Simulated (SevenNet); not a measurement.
Antifluorite Na₂O

Level of theory: the machine-learned potential SevenNet-l3i5 (trained on PBE and PBE+U data).

Cell (relaxed at this level):

Space group Fm-3m (No. 225); a = 5.5917 Å, b = 5.5917 Å, c = 5.5917 Å, α = 90.00°, β = 90.00°, γ = 90.00°

| atom | site | symmetry | x | y | z |
|---|---|---|---|---|---|
| Na | 8c | -43m | 0.2500 | 0.2500 | 0.2500 |
| O | 4a | m-3m | 0.0000 | 0.0000 | 0.0000 |
(The calculation used a cell of 3 atoms; values per cell refer to that cell.)

For antifluorite Na₂O, the lattice constant a is 5.592 Å and the equilibrium volume per atom is 14.57 Å³/atom.

Measured, for comparison: lattice constant a 5.55 Å, equilibrium volume per atom 14.25 Å³/atom (room temperature, no zero-point or thermal correction; as tabulated in Shukla et al. (1998), arXiv:cond-mat/9803380). Computed (rounded) less measured: lattice constant a +0.8 %, equilibrium volume per atom +2.2 %.

A machine-learned potential is trained on density-functional data: it inherits that level's misses and adds fitting errors of its own.
